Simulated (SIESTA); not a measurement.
Short convergence ladders for Li (Im-3m, 1 atom in the cell)

```
Li
1.0
   -1.75023     1.75023     1.75023
    1.75023    -1.75023     1.75023
    1.75023     1.75023    -1.75023
Li
1
Direct
  0.00000   0.00000   0.00000
```

Base method: GGA PBEsol, numerical atomic orbitals DZP, PseudoDojo PBEsol standard norm-conserving potentials (rewritten from UPF to PSML) (SIESTA 5.4.2).

Base settings: XC.functional = GGA; XC.authors = PBEsol; potentials = PseudoDojo PBEsol standard; PAO.BasisSize = DZP; PAO.EnergyShift = 0.01 Ry; MeshCutoff = 300 Ry; kgrid.MonkhorstPack = 13 13 13; OccupationFunction = MP; OccupationMPOrder = 0; ElectronicTemperature = 100 meV.

**The cutoff of the real-space grid**

The second cell is the first with its lattice scaled by 0.98.

The k-point mesh stays at the base's, so the ladder's end is converged at best in this setting alone.

Only quantities that move along the ladder and can be compared are tabulated.

```tsv
MeshCutoff	free energy less the last step's (meV/atom)	energy of the compressed cell less the first (meV/atom)	pressure (GPa)
105 Ry (115 Ry used)	-95.53	9.25	0.72
135 Ry (146 Ry used)	-47.73	3.82	-0.02
180 Ry (180 Ry used)	-26.50	1.68	-0.26
240 Ry (260 Ry used)	-9.40	-0.14	-0.51
405 Ry (406 Ry used)	-2.35	-0.81	-0.60
450 Ry (462 Ry used)	-1.46	-0.93	-0.61
525 Ry (585 Ry used)	-0.48	-1.04	-0.63
720 Ry (722 Ry used)	0.00	-1.10	-0.64
```

Coarsest MeshCutoff that holds the pressure within 0.5 GPa of the last step, with all finer ones: 180 Ry (180 Ry used); the step before is off by 0.62 GPa.

Coarsest MeshCutoff that holds the free energy within 5 meV/atom of the last step, with all finer ones: 405 Ry (406 Ry used); the step before is off by 9.4 meV/atom.

Coarsest MeshCutoff that holds the energy of the compressed cell less the first within 2 meV/atom of the last step, with all finer ones: 240 Ry (260 Ry used); the step before is off by 2.8 meV/atom.

The energy difference between the two cells stays within 1 meV/atom of the last step's from 240 Ry on, the total only from 525 Ry on: much of the error is common to both cells and cancels.

**The setting basis size**

Level: DFT, GGA PBEsol, numerical atomic orbitals (SZ to TZDP), PseudoDojo PBEsol standard norm-conserving potentials (rewritten from UPF to PSML).

Moved along: PAO.BasisSize.

The second cell is the first with its lattice scaled by 0.98.

The mesh stays at the base's, so the ladder's end is converged at best in this setting alone.

The sets are ordered by size and need not be nested.

Only quantities that move along the ladder and can be compared are tabulated.

| basis (functions) | energy of the compressed cell less the first (meV/atom) | pressure (GPa) |
|---|---|---|
| SZ (2) | 12.46 | 1.04 |
| DZ (3) | 22.28 | 2.28 |
| SZP (5) | 4.12 | 0.03 |
| DZP (6) | -0.81 | -0.60 |
| TZP (7) | 0.16 | -0.40 |
| TZDP (10) | -5.79 | -1.13 |

Coarsest basis (functions) that holds the energy of the compressed cell less the first within 2 meV/atom: not settled: the last two steps still differ by 5.9 meV/atom, over half the tolerance, so the ladder does not show it.

Coarsest basis (functions) that holds the pressure within 1 GPa: not settled: the last two steps still differ by 0.73 GPa, over half the tolerance, so the ladder does not show it.

**The relaxed cell against the cutoff**

In this ladder: MD.TypeOfRun = Broyden; MD.Steps = 40; MD.MaxForceTol = 0.02 eV/Ang; MD.VariableCell = true; MD.MaxStressTol = 0.05 GPa.

The k-point mesh stays at the base's, so the ladder's end is converged at best in this setting alone.

Only quantities that move along the ladder and can be compared are tabulated.

| MeshCutoff | relaxed volume (Å³/atom) | relaxation steps |
|---|---|---|
| 180 Ry (181 Ry used) | 21.090 | 10 |
| 255 Ry (265 Ry used) | 20.803 | 4 |
| 360 Ry (416 Ry used) | 20.674 | 9 |
| 450 Ry (473 Ry used) | 20.692 | 10 |
| 600 Ry (601 Ry used) | 20.594 | 3 |

Coarsest MeshCutoff that holds the relaxed volume within 0.041 Å³/atom: not settled: the last two steps still differ by 0.097 Å³/atom, over half the tolerance, so the ladder does not show it. Lithium is so soft that the stress tolerance of 0.05 GPa alone can scatter the volumes by a similar amount, so the small differences between the finer steps need not come from the cutoff.

At the lowest cutoff the cell relaxes to a volume 2.4 % larger than at the highest.

On the base run: the starting cell has typed, rounded lattice constants, without a prior relaxation at this level. Its lattice was rescaled by up to half a per cent. Values carry the incompleteness of an atom-centred basis.

Left out of this page: 11 runs of the series outside the window shown, repeating another row's setting, or not comparable.
